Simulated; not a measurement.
System: wurtzite ZnTe (metastable phase). Method: LDA (plane waves, PAW).

Settings: plane-wave cutoff 520 eV, 12×12×6 k mesh (along the axes of the cell as run), Fermi–Dirac smearing 0.01 eV, scalar-relativistic PAW data made under PBE.

Response to compression and expansion:

Shape and atoms are relaxed at each volume.

| V (Å³/atom) | P (GPa) | direct gap at Γ (eV) | c (Å) | a (Å) |
|---|---|---|---|---|
| 25.853 | 2.47 | 1.514 | 6.876 | 4.167 |
| 26.392 | 1.16 | 1.408 | 6.921 | 4.197 |
| 26.930 | 0.00 | 1.309 | 6.963 | 4.227 |
| 27.469 | -1.04 | 1.211 | 7.006 | 4.255 |
| 28.008 | -1.98 | 1.117 | 7.051 | 4.283 |

A straight line through the gaps at Γ against ln V gives a volume deformation potential dE_g(Γ)/d ln V of -5.0 eV: the gap at Γ widens under compression.

Spin–orbit coupling is not included; with these elements it can move the gap by several tenths of an eV or more.

The program is a quantum-chemistry and plane-wave code.
